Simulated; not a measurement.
Structure of liquid or glassy (it is in mid-quench) Si60C24N48 (periodic cell): The frame is taken from the quench, at a set temperature of 1485 K (mean kinetic temperature of the ramp that ends there 1960 K), run with the CHGNet potential and a short-range wall. N atoms were pushed apart under 1.9 Å during the dynamics, to hinder bonds among them. The volume is set by the preparation, not predicted. It is a model cell: composition and starting density were chosen by hand, and all elements were melted together. Levels lie close to the Fermi energy in this frame, and no moments were tried. The stretch lasted under a few ps.

```
C2N4Si5
1.0
   11.64373     0.00000     0.00000
    0.00000    11.64373     0.00000
    0.00000     0.00000    11.64373
Si C N
60 24 48
Direct
  0.28222   0.02787   0.62754
  0.29509   0.58467   0.32667
  0.31734   0.16487   0.26942
  0.17955   0.35640   0.23347
  0.53965   0.66993   0.42195
  0.34082   0.38881   0.12169
  0.84888   0.11253   0.38341
  0.78442   0.17225   0.90393
  0.68455   0.09037   0.09237
  0.12028   0.83359   0.91169
  0.78746   0.88153   0.59620
  0.98152   0.41534   0.80727
  0.23319   0.40983   0.43838
  0.63752   0.90533   0.85500
  0.93558   0.33948   0.07841
  0.38692   0.86155   0.80897
  0.10803   0.24102   0.66642
  0.51136   0.87882   0.53222
  0.59027   0.20707   0.26047
  0.07727   0.81257   0.65164
  0.98824   0.58967   0.95306
  0.31970   0.25200   0.54346
  0.10617   0.14833   0.31287
  0.95865   0.96240   0.33019
  0.45421   0.66536   0.83649
  0.88668   0.86744   0.85922
  0.51152   0.31164   0.12175
  0.47560   0.38383   0.35570
  0.08506   0.55700   0.17383
  0.17021   0.79258   0.20422
  0.12145   0.60990   0.53656
  0.76172   0.62904   0.81906
  0.41375   0.06429   0.39680
  0.92723   0.77498   0.17127
  0.63138   0.80578   0.23895
  0.15288   0.62426   0.78523
  0.47786   0.14069   0.98516
  0.79155   0.66016   0.41828
  0.30758   0.26582   0.78210
  0.73465   0.82511   0.04886
  0.80057   0.13160   0.65361
  0.15224   0.10773   0.88279
  0.66014   0.98023   0.26925
  0.52823   0.34837   0.57512
  0.98186   0.12424   0.10851
  0.03854   0.92558   0.07103
  0.59237   0.00831   0.69607
  0.28680   0.44757   0.68560
  0.92300   0.28708   0.54880
  0.11488   0.88578   0.43771
  0.87438   0.71858   0.64015
  0.92329   0.51881   0.56405
  0.33882   0.42434   0.90622
  0.71627   0.45726   0.24667
  0.49065   0.77611   0.01638
  0.60881   0.62785   0.61839
  0.02155   0.00363   0.67361
  0.36940   0.85195   0.31884
  0.77554   0.34331   0.73841
  0.27980   0.63004   0.04092
  0.26084   0.89941   0.89010
  0.78075   0.96037   0.36672
  0.20680   0.03298   0.29947
  0.33283   0.56386   0.79082
  0.77092   0.40689   0.89784
  0.89863   0.41224   0.34540
  0.07136   0.24360   0.19170
  0.59703   0.64190   0.78436
  0.95186   0.40744   0.45486
  0.90415   0.52248   0.28271
  0.25367   0.21015   0.95229
  0.22170   0.91116   0.32752
  0.15157   0.67500   0.93296
  0.83875   0.87287   0.43811
  0.81125   0.33209   0.32028
  0.16214   0.36487   0.75227
  0.29966   0.86662   0.13124
  0.58473   0.49150   0.53982
  0.80003   0.60931   0.55981
  0.64317   0.28774   0.66678
  0.27889   0.02433   0.86211
  0.63646   0.16826   0.65977
  0.53821   0.50754   0.42825
  0.72633   0.37933   0.02406
  0.39321   0.89257   0.08900
  0.69208   0.94181   0.12245
  0.66536   0.09881   0.94710
  0.07896   0.07460   0.01229
  0.08689   0.75650   0.48809
  0.85994   0.99601   0.65438
  0.53643   0.13577   0.12453
  0.77928   0.22422   0.30696
  0.01789   0.88250   0.79416
  0.80569   0.19193   0.51118
  0.21234   0.56680   0.44586
  0.63900   0.94302   0.57184
  0.95666   0.82849   0.00277
  0.62136   0.33398   0.00917
  0.06718   0.13281   0.75418
  0.84367   0.21313   0.78785
  0.42021   0.64317   0.99071
  0.04442   0.69929   0.20400
  0.87572   0.20580   0.02510
  0.99003   0.10112   0.41804
  0.97155   0.98839   0.19243
  0.39050   0.34043   0.66761
  0.03350   0.44880   0.05986
  0.79476   0.41454   0.11501
  0.25431   0.61927   0.18453
  0.42869   0.93787   0.65274
  0.52327   0.73287   0.55202
  0.57417   0.34513   0.24563
  0.90019   0.78037   0.44029
  0.57809   0.08894   0.34366
  0.46092   0.25525   0.45649
  0.85520   0.73769   0.78887
  0.17129   0.29007   0.39276
  0.60441   0.77702   0.08520
  0.03234   0.54535   0.79386
  0.50002   0.92863   0.88490
  0.16795   0.70377   0.66592
  0.66527   0.73145   0.35789
  0.45713   0.91530   0.40235
  0.79611   0.50685   0.88500
  0.87619   0.39000   0.65610
  0.33177   0.10033   0.52784
  0.28543   0.27805   0.03493
  0.15096   0.94638   0.58285
  0.36638   0.44602   0.29003
  0.32717   0.09371   0.77333
  0.79699   0.57359   0.27634
  0.40015   0.69456   0.34996
```

Calculation: PBE, scalar-relativistic without spin-orbit coupling (plane waves to 420 eV, PAW). Sampling: the zone centre alone; Fermi-Dirac width 0.1 eV; no spin polarisation. One k-point is coarse where levels lie close to the Fermi energy, as here: forces can move by some tenths of an eV/Å on a denser mesh.

What static pressure (without the ions' kinetic part) does the frame have on this sampling and cutoff?

4.83 GPa

Which atoms bear the largest forces, and how large is the r.m.s. force component?

Si19 (8.79 eV/Å along [0.49, -0.85, 0.19]), N124 (8.52 eV/Å along [0.13, 0.99, -0.09]), Si31 (7.06 eV/Å along [-0.51, 0.67, 0.54]), N126 (6.88 eV/Å along [0.38, 0.50, -0.78]), Si27 (6.57 eV/Å along [0.00, 0.06, -1.00]), Si1 (6.38 eV/Å along [0.20, -0.53, 0.82]), N95 (6.31 eV/Å along [0.51, -0.46, -0.73]), N118 (6.17 eV/Å along [0.24, -0.64, 0.73]). The r.m.s. component is 2.06 eV/Å.
